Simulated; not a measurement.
# A computed series for Ag2O: pressure series

Consider Ag2O (space group Pn-3m, No. 224; a = 4.707 Å).

Cell and atoms are relaxed at each pressure.

The values are results of PBEsol, no spin-orbit coupling, not measurements.

Notes on the quantities. enthalpy: H = E + PV relative to the base's energy.

```tsv
case	enthalpy	shortest interatomic distance
base	–	2.038 Å
pressure −2 GPa	-0.22 eV/atom	2.055 Å
pressure −1 GPa	-0.11 eV/atom	2.046 Å
pressure 0.9 GPa	+0.10 eV/atom	2.031 Å
pressure 2.1 GPa	+0.23 eV/atom	2.023 Å
pressure 9 GPa	+0.93 eV/atom	1.983 Å
pressure 15 GPa	+1.52 eV/atom	1.956 Å
pressure 22.5 GPa	+2.22 eV/atom	1.928 Å
pressure 30 GPa	+2.90 eV/atom	1.905 Å
```

A case with no gap was solved on a k-mesh chosen for an insulator, which is coarse for it. Load acts through the strain it causes; cell and atoms are relaxed under it. Stability against distortions was not tested. Competing high-pressure phases were not computed. No Hubbard U is applied, and correlation can decide whether such a compound is a metal. All final runs are without spin polarisation.
